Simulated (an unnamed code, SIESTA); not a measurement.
An unnamed-code input for a self-consistent single point of NaTiO₂ (R-3m, 4 atoms in the cell) (DFT, LDA (PW92), plane waves, PAW files made with PBE):

Unnamed-code input:
```yaml
crystal:
  lattice:
    - [1.50659000, 0.86983000, 5.39904700]
    - [-1.50659000, 0.86983000, 5.39904700]
    - [0.00000000, -1.73966000, 5.39904700]
  atoms:
    - { symbol: Na, position: [0.00000000, 0.00000000, 0.00000000] }
    - { symbol: Ti, position: [0.50000000, 0.50000000, 0.50000000], spin: 1.0 }
    - { symbol: O, position: [0.76380700, 0.76380700, 0.76380700] }
    - { symbol: O, position: [0.23619300, 0.23619300, 0.23619300] }
kpoints:
  mp_grid:
    grid: [8, 8, 8]
hamiltonian:
  xc: lda
  pseudopotentials:
    paw: { folder: ./paw }
    kind: paw
magnetization:
  spin_polarized: true
scf:
  occupations:
    method: fermi_dirac
    width: 0.1
output:
  forces: true
  eigenvalues: true
  stress: true
```

Q: Translate this input to SIESTA.

A: This is the input that was run; spellings and numerical settings could be chosen otherwise.

```
# files in the folder: Na.psml Ti.psml O.psml (PseudoDojo LDA standard)
SystemName  NaTiO2
SystemLabel siesta

NumberOfAtoms                4
NumberOfSpecies              3
%block ChemicalSpeciesLabel
  1 11 Na
  2 22 Ti
  3 8 O
%endblock ChemicalSpeciesLabel
LatticeConstant              1.0 Ang
%block LatticeVectors
     1.506590000    0.869830000    5.399047000
    -1.506590000    0.869830000    5.399047000
     0.000000000   -1.739660000    5.399047000
%endblock LatticeVectors
AtomicCoordinatesFormat      ScaledCartesian
%block AtomicCoordinatesAndAtomicSpecies
     0.000000000    0.000000000    0.000000000  1
     0.000000000    0.000000000    8.098570500  2
     0.000000000    0.000000000   12.371489676  3
    -0.000000000    0.000000000    3.825651324  3
%endblock AtomicCoordinatesAndAtomicSpecies

XC.functional                LDA
XC.authors                   PW92
PAO.BasisSize                DZP
PAO.EnergyShift              0.01 Ry
MeshCutoff                   400 Ry
%block kgrid.MonkhorstPack
    8   0   0  0.0
    0   8   0  0.0
    0   0   8  0.0
%endblock kgrid.MonkhorstPack
OccupationFunction           FD
ElectronicTemperature        1160.45 K
Spin                         polarized
%block DM.InitSpin
  1 +0.00
  2 +1.00
  3 +0.00
  4 +0.00
%endblock DM.InitSpin

MaxSCFIterations             150
SCF.Mixer.Method             Pulay
SCF.Mixer.Weight             0.1
SCF.Mixer.History            8
SCF.DM.Tolerance             1.0E-04
Diag.ParallelOverK           true
WriteForces                  true
Charge.Mulliken              end
```

Basis, cutoffs, solver keys and any potentials are the target program's own. This input uses DFT, LDA PW92, numerical atomic orbitals DZP, PseudoDojo LDA standard norm-conserving potentials (rewritten from UPF to PSML). LDA parametrisations can differ slightly between programs.

The starting cell comes from a database of computed structures (which also holds hypothetical and non-ambient phases and stackings), without a prior relaxation at this level.
